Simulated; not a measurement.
For PbI₂ (P6₃mc, No. 186), PBE (plane waves, PAW) gives:

| Property | Result |
|---|---|
| lattice constant a | 4.674 Å |
| c axis length | 15.640 Å |
| formation enthalpy | -0.673 eV/atom |

**Question.** What does PBE-D3(BJ) (plane waves, PAW) give for the same quantities?

**Answer.** 
- lattice constant a: 4.554 Å (shrinks by 2.6 %)
- lattice parameter c: 14.021 Å (shrinks by 10 %)
- formation enthalpy: -0.628 eV/atom (moves by +0.045 eV/atom)

Changes are worked out from the printed values. In the relaxed PBE-D3(BJ) structure a distance lies near a switch of the dispersion term, which can move the cell.

Unless a cell is named, each level is at its own relaxed cell (PBE 49.33, PBE-D3(BJ) 41.98 Å³/atom).

Levels without +SOC leave out spin–orbit coupling, which shifts energies and cells of such heavy elements.

Caveats: the cell comes from a level without a dispersion term, which matters for the spacing of layers, chains or molecules (PBE). The program's density-functional and Hartree–Fock values are scalar-relativistic unless marked +SOC, with PAW data made under PBE.
